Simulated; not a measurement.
The reference is MgTe in the wurtzite structure (space group P6_3mc, No. 186).

```
CELL_PARAMETERS angstrom
      4.57668     0.00000     0.00000
     -2.28834     3.96352     0.00000
      0.00000     0.00000     7.45639
ATOMIC_POSITIONS crystal
  Mg 0.66667 0.33333 0.00067
  Mg 0.33333 0.66667 0.50067
  Te 0.66667 0.33333 0.62453
  Te 0.33333 0.66667 0.12453
```

Calculations: r2SCAN, PAW, 500 eV (no SOC).

One change was made to it. Results:

The c/a ratio is nearly the same (1.629 against 1.630); the lattice parameter a decreases by 0.140 Å to 4.437 Å.

### Question
What was done to the base?
(A) pressure 9 GPa
(B) pressure 45 GPa
(C) pressure 4.2 GPa

### Answer
C, pressure 4.2 GPa. For comparison, the lattice parameter a in the other runs: pressure 9 GPa gives 4.323 Å; pressure 45 GPa gives 3.635 Å.

From pressure 45 GPa on, the axis ratios lie over 15 % from the base's, so the cell there is far from its starting form. Load acts through the strain it causes; cell and atoms are relaxed under it. Whether these cells are dynamically stable was not tested. Tetrahedral semiconductors of this kind turn to denser phases somewhere between about 1 and 50 GPa; those were not computed, so compressed cells here can lie past the real transition.
